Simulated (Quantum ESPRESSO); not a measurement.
Input and output of a zone-centre phonon calculation for ZnNi (Pm-3m, 2 atoms in the cell) (Quantum ESPRESSO).

Method of the run: LDA (PZ), GBRV 1.5 ultrasoft (LDA) pseudopotentials (plane waves; Quantum ESPRESSO).

```yaml
crystal:
  lattice:
    - [2.88046, 0.00000, 0.00000]
    - [0.00000, 2.88046, 0.00000]
    - [0.00000, 0.00000, 2.88046]
  atoms:
    - { symbol: Zn, position: [0.50000, 0.50000, 0.50000] }
    - { symbol: Ni, position: [0.00000, 0.00000, 0.00000] }
```

Reference input (self-consistent single point, DFT, LDA (PZ), plane waves, GBRV 1.5 ultrasoft (LDA) pseudopotentials): ecutwfc = 50 Ry; ecutrho = 400 Ry; occupations = smearing; smearing = gauss; degauss = 0.0073499 Ry; potentials = {Zn: zn_lda_v1.uspp.F.UPF, Ni: ni_lda_v1.4.uspp.F.UPF}; K_POINTS = automatic 9 9 9 0 0 0; conv_thr = 1e-10 Ry. This run's input differs from it in these lines:

```diff
@@ -18,3 +18,3 @@
   smearing = 'gauss'
-  degauss = 0.0073499
+  degauss = 0.0036749
 /
```

Step 2 (ph.x):

```fortran
phonons at the zone centre
&inputph
  prefix = 'ZnNi'
  outdir = './tmp/'
  tr2_ph = 1.0d-14
  fildyn = 'dyn.G'
/
0.0 0.0 0.0
```

Step 3 (dynmat.x):

```fortran
&input
  fildyn = 'dyn.G'
  asr = 'simple'
/
```

Output (repeated stretches shortened):

Output of step 1:

```
     Self-consistent Calculation

     iteration #  1     ecut=    50.00 Ry     beta= 0.70

---- Real-time Memory Report at c_bands before calling an iterative solver
           113 MiB given to the printing process from OS
            31 MiB allocation reported by mallinfo(arena+hblkhd)
------------------

     total energy              =    -782.37996651 Ry
     estimated scf accuracy    <      32.26814490 Ry

     iteration #  2     ecut=    50.00 Ry     beta= 0.70

---- Real-time Memory Report at c_bands before calling an iterative solver
           126 MiB given to the printing process from OS
   [... lines left out ...]

---- Real-time Memory Report at c_bands before calling an iterative solver
           127 MiB given to the printing process from OS
            40 MiB allocation reported by mallinfo(arena+hblkhd)
------------------

     total energy              =    -804.47714403 Ry
     estimated scf accuracy    <       0.00000003 Ry

     iteration # 16     ecut=    50.00 Ry     beta= 0.70

---- Real-time Memory Report at c_bands before calling an iterative solver
           127 MiB given to the printing process from OS
            40 MiB allocation reported by mallinfo(arena+hblkhd)
------------------
     End of self-consistent calculation

     the Fermi energy is    16.2599 ev

!    total energy              =    -804.47714404 Ry
     estimated scf accuracy    <          3.2E-11 Ry
     smearing contrib. (-TS)   =      -0.00021394 Ry
     internal energy E=F+TS    =    -804.47693010 Ry

     convergence has been achieved in  16 iterations

     Forces acting on atoms (cartesian axes, Ry/au):

     atom    1 type  1   force =     0.00000000    0.00000000    0.00000000
     atom    2 type  2   force =     0.00000000    0.00000000    0.00000000

     Total force =     0.000000     Total SCF correction =     0.000000

          total   stress  (Ry/bohr**3)                   (kbar)     P=     -125.13
  -0.00085060   0.00000000   0.00000000         -125.13        0.00        0.00
   0.00000000  -0.00085060   0.00000000            0.00     -125.13        0.00
   0.00000000   0.00000000  -0.00085060            0.00        0.00     -125.13

   JOB DONE.
```

Output of step 2:

```
     Reading xml data from directory:

     ./tmp/ZnNi.save/

     G-vector sticks info
     --------------------
     sticks:   dense  smooth     PW     G-vecs:    dense   smooth      PW
     Sum         949     481    145                21879     7809    1357

     Reading collected, re-writing distributed wavefunctions in ./tmp/

     Number and degeneracy of irreps per q-point
       N         xq(1)         xq(2)         xq(3)   N irreps
       1   0.000000000   0.000000000   0.000000000       2
        3   3

     Calculation of q =    0.0000000   0.0000000   0.0000000

     phonons at the zone centre

     bravais-lattice index     =            0
     lattice parameter (alat)  =       5.4433  a.u.
     unit-cell volume          =     161.2811 (a.u.)^3
   [... lines left out ...]
     Using radial grid of  865 points,  6 beta functions with:
     Q(r) pseudized with 10 coefficients,  rinner =    0.980   0.980   0.980
                                                       0.980   0.980

     Mode symmetry, O_h (m-3m)  point group:

     Atomic displacements:
     There are    2 irreducible representations

     Representation     1      3 modes -  To be done

     Representation     2      3 modes -  To be done

     Alpha used in Ewald sum =   2.8000
     Representation #   1 modes #   1   2   3

     Self-consistent Calculation

      iter #   1   av.it.:  10.2
      thresh= 1.000E-02 alpha_mix =  0.700 |ddv_scf|^2 =  1.795E-05

      iter #   2   av.it.:  15.4
      thresh= 4.237E-04 alpha_mix =  0.700 |ddv_scf|^2 =  6.121E-07

   [... 3 blocks of this kind left out ...]

      iter #   6   av.it.:  16.8
      thresh= 4.777E-08 alpha_mix =  0.700 |ddv_scf|^2 =  1.758E-15
     End of self-consistent calculation

     Convergence has been achieved

     Representation #   2 modes #   4   5   6

     Self-consistent Calculation

      iter #   1   av.it.:  10.6
      thresh= 1.000E-02 alpha_mix =  0.700 |ddv_scf|^2 =  2.360E-05

      iter #   2   av.it.:  15.7
      thresh= 4.858E-04 alpha_mix =  0.700 |ddv_scf|^2 =  8.376E-07

   [... 3 blocks of this kind left out ...]

      iter #   6   av.it.:  17.1
      thresh= 5.369E-08 alpha_mix =  0.700 |ddv_scf|^2 =  1.927E-15

     End of self-consistent calculation

     Convergence has been achieved

     Number of q in the star =    1
     List of q in the star:
          1   0.000000000   0.000000000   0.000000000

     Diagonalizing the dynamical matrix

     q = (    0.000000000   0.000000000   0.000000000 )

 **************************************************************************
   [... lines left out ...]
     freq (    3) =      -0.705382 [THz] =     -23.528995 [cm-1]
     freq (    4) =       6.582297 [THz] =     219.561805 [cm-1]
     freq (    5) =       6.582297 [THz] =     219.561805 [cm-1]
     freq (    6) =       6.582297 [THz] =     219.561805 [cm-1]
 **************************************************************************

     Mode symmetry, O_h (m-3m)  point group:

     freq (   1-   3) =        -23.5  [cm-1]   --> T_1u G_15  G_4- I
     freq (   4-   6) =        219.6  [cm-1]   --> T_1u G_15  G_4- I
   JOB DONE.
```

Output of step 3:

```
     diagonalizing the dynamical matrix ...

 q =      0.00000000     0.00000000     0.00000000
 **************************************************************************
     freq (    1) =      -0.000000 [THz] =      -0.000003 [cm-1]
 ( -0.137650   0.000000    -0.465190   0.000000     0.514442   0.000000   )
 ( -0.137650   0.000000    -0.465190   0.000000     0.514442   0.000000   )
     freq (    2) =      -0.000000 [THz] =      -0.000001 [cm-1]
 ( -0.347530   0.000000    -0.407625   0.000000    -0.461589   0.000000   )
 ( -0.347530   0.000000    -0.407625   0.000000    -0.461589   0.000000   )
     freq (    3) =       0.000000 [THz] =       0.000003 [cm-1]
 (  0.600229   0.000000    -0.342695   0.000000    -0.149282   0.000000   )
 (  0.600229   0.000000    -0.342695   0.000000    -0.149282   0.000000   )
     freq (    4) =       6.621450 [THz] =     220.867813 [cm-1]
 (  0.000000   0.000000    -0.668030   0.000000    -0.000000   0.000000   )
 ( -0.000000   0.000000     0.744135   0.000000    -0.000000   0.000000   )
     freq (    5) =       6.621450
     Polarizability (A^3 units)
     multiply by 1.000000 for Clausius-Mossotti correction
         0.000000    0.000000    0.000000
         0.000000    0.000000    0.000000
         0.000000    0.000000    0.000000

     IR activities are in (D/A)^2/amu units

# mode   [cm-1]    [THz]      IR
    1     -0.00   -0.0000    0.0000
    2     -0.00   -0.0000    0.0000
    3      0.00    0.0000    0.0000
    4    220.87    6.6215    0.0000
    5    220.87    6.6215    0.0000
    6    220.87    6.6215    0.0000

   JOB DONE.
```

The run converged in 16 iterations. 

Summary of the result:
- Free energy E − TS = -10945.4691 eV
- Fermi level (on the code's own zero) = 16.26 eV
- Pressure = -12.51 GPa
- Zone-centre frequencies (cm⁻¹; negative means imaginary) = 0, 0, 0, 221, 221, 221

The starting cell comes from a database of computed structures (which also holds hypothetical and non-ambient phases and stackings), without a prior relaxation at this level. Its lattice was rescaled by up to half a per cent. Spin polarisation is off. With a pressure of about -13 GPa the cell is away from its equilibrium volume at this level.
